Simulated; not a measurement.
A run: RuSi with a change (electrons 7.0×10^21 cm⁻³); PBE, scalar-relativistic without spin-orbit coupling.

Input:

Input:
```yaml
crystal:
  lattice:
    - [4.7359171411, 0, 0]
    - [0, 4.7359171411, 0]
    - [0, 0, 4.7359171411]
  atoms:
    - { symbol: Ru, position: [0.1292150203, 0.1292150203, 0.1292150203] }
    - { symbol: Ru, position: [0.6292150203, 0.3707849797, 0.8707849797] }
    - { symbol: Ru, position: [0.8707849797, 0.6292150203, 0.3707849797] }
    - { symbol: Ru, position: [0.3707849797, 0.8707849797, 0.6292150203] }
    - { symbol: Si, position: [0.8376078982, 0.8376078982, 0.8376078982] }
    - { symbol: Si, position: [0.3376078982, 0.6623921018, 0.1623921018] }
    - { symbol: Si, position: [0.1623921018, 0.3376078982, 0.6623921018] }
    - { symbol: Si, position: [0.6623921018, 0.1623921018, 0.3376078982] }
basis: { ecutwfc: 420, ecutrho_ratio: 4, xc_grid: 2, fft_grid_basis: typed }
kpoints: { mp_grid: { grid: [10, 10, 10] } }
hamiltonian:
  xc: pbe
  dispersion: none
  pseudopotentials: { kind: paw }
total_charge: -0.74355
scf: { occupations: { method: fermi_dirac, width: 0.0259 }, convergence: { dr2_threshold: 0.0000000008 } }
relax: { f_tol: 0.005, max_steps: 30 }
output: { forces: true, stress: true }
checkpoint: { write: state.ck, write_every: 1000 }
```

Output (explanatory and most iteration lines left out):

```
Relaxation: its limit of steps is 30 (relax.max_steps)
Pseudopotential: Ru, paw, valence charge 16
Pseudopotential: Si, paw, valence charge 4
Crystal: 8 atoms, lattice volume = 106.221 Å³
Basis set: ecut = 420 eV, 2103 PW (Γ), exchange–correlation on 64×64×64 points (8 copies of the dense FFT grid, shifted against one another)
Bands: 49, of which v1, the nominal top of the filled ones, is band 40 counted from 1 (39 counted from 0)
Symmetry: 12 space group operations
Space group: P213 (ITA 198), of the structure as read, at distance tolerance 4.7e-5 Å
k-points: 76 of 1000 (time reversal used)
Functional: x = pbe(κ = 0.804, μ = 0.2195149727645171), c = pbe(β = 0.06672455060314922)
SCF iter   1: F=—  HF=-26050.259633 eV  |F-HF|=—  |Δ(HF+E_count)|=         —  Δρ=4.56e-2  dr2=3.14e0  ethr=1.77e-3  ⟨swp⟩=6.3  Hψ=14175  notcnv=0  defer=3
SCF iter   2: F=—  HF=-26049.690234 eV  |F-HF|=—  |Δ(HF+E_count)|=   5.69e-1  Δρ=1.57e-2  dr2=4.46e-1  ethr=1.77e-3  ⟨swp⟩=2.2  Hψ=6165  notcnv=0  defer=174
SCF 1 converged in 9 iterations: F = -26049.621713 eV  dr2 = 6.73e-11
relax step   1: F+E_penalty+E_count = -26049.62171288 eV  Δ(F+E_penalty+E_count) = +0.000e0 eV  max|allowed force component| = 9.654e-3 eV/Å  Δτ_max = 0.0000 Å  (9 SCF iters, accepted)
Crystal: 8 atoms, lattice volume = 106.221 Å³
SCF iter   1: F=—  HF=-26049.621827 eV  |F-HF|=—  |Δ(HF+E_count)|=         —  Δρ=2.06e-4  dr2=1.57e-5  ethr=1.76e-8  ⟨swp⟩=2.0  Hψ=10548  notcnv=0  defer=175
SCF iter   2: F=—  HF=-26049.621795 eV  |F-HF|=—  |Δ(HF+E_count)|=   3.23e-5  Δρ=1.16e-4  dr2=5.30e-6  ethr=1.76e-8  ⟨swp⟩=1.0  Hψ=3549  notcnv=0  defer=175
SCF 2 converged in 6 iterations: F = -26049.621796 eV  dr2 = 4.03e-11
relax step   2: F+E_penalty+E_count = -26049.62179631 eV  Δ(F+E_penalty+E_count) = -8.343e-5 eV  max|allowed force component| = 6.121e-3 eV/Å  Δτ_max = 0.0010 Å  (6 SCF iters, accepted)
Crystal: 8 atoms, lattice volume = 106.221 Å³
SCF iter   1: F=—  HF=-26049.621875 eV  |F-HF|=—  |Δ(HF+E_count)|=         —  Δρ=3.46e-4  dr2=4.23e-5  ethr=4.32e-7  ⟨swp⟩=2.0  Hψ=6907  notcnv=0  defer=175
SCF iter   2: F=—  HF=-26049.621839 eV  |F-HF|=—  |Δ(HF+E_count)|=   3.62e-5  Δρ=1.92e-4  dr2=1.38e-5  ethr=5.24e-8  ⟨swp⟩=1.0  Hψ=4332  notcnv=0  defer=175
SCF 3 converged in 6 iterations: F = -26049.621838 eV  dr2 = 3.77e-11
relax step   3: F+E_penalty+E_count = -26049.62183830 eV  Δ(F+E_penalty+E_count) = -4.199e-5 eV  max|allowed force component| = 9.435e-4 eV/Å  Δτ_max = 0.0018 Å  (6 SCF iters, accepted)
SCF converged after 6 iterations
Free energy (F): -26049.621838 eV
Internal energy: -26049.609614 eV  (E = F + TS)
E sigma→0 (E₀):  -26049.615726 eV
Entropy (-TS):   -0.012224 eV (-1.528 meV/atom)
Fermi energy:    18.193275 eV
--- Forces (eV/Å), atoms counted from 1 ---
  atom   1  Ru     0.00065527     0.00065527     0.00065527
  atom   2  Ru     0.00065527    -0.00065527    -0.00065527
  atom   3  Ru    -0.00065527     0.00065527    -0.00065527
  atom   4  Ru    -0.00065527    -0.00065527     0.00065527
  atom   5  Si    -0.00094348    -0.00094348    -0.00094348
  atom   6  Si    -0.00094348     0.00094348     0.00094348
  atom   7  Si     0.00094348    -0.00094348     0.00094348
  atom   8  Si     0.00094348     0.00094348    -0.00094348
--- Stress (GPa, compression-positive) ---
       -3.123360       0.000000      -0.000000
        0.000000      -3.123360       0.000000
       -0.000000       0.000000      -3.123360
  P = ⅓ Tr σ = -3.1234 GPa (-31.234 kbar)
--- Relaxed structure (3 steps of the walk, 3 accepted, 0 SCFs on fresh bases) ---
  atoms:
    - { symbol: Ru, position: [0.12887237861475134, 0.12887237861475134, 0.12887237861475134] }
    - { symbol: Ru, position: [0.6288723786147513, 0.3711276213852487, 0.8711276213852488] }
    - { symbol: Ru, position: [0.8711276213852488, 0.6288723786147513, 0.3711276213852487] }
    - { symbol: Ru, position: [0.3711276213852487, 0.8711276213852488, 0.6288723786147513] }
    - { symbol: Si, position: [0.8374591219145323, 0.8374591219145323, 0.8374591219145323] }
    - { symbol: Si, position: [0.33745912191453226, 0.6625408780854677, 0.1625408780854677] }
    - { symbol: Si, position: [0.1625408780854677, 0.33745912191453226, 0.6625408780854677] }
    - { symbol: Si, position: [0.6625408780854677, 0.1625408780854677, 0.33745912191453226] }
```

Carriers are added with a uniform compensating background; total energy and stress of such cells depend on the potential's zero and are not compared. No symmetry-breaking start was tried, so stability is untested.
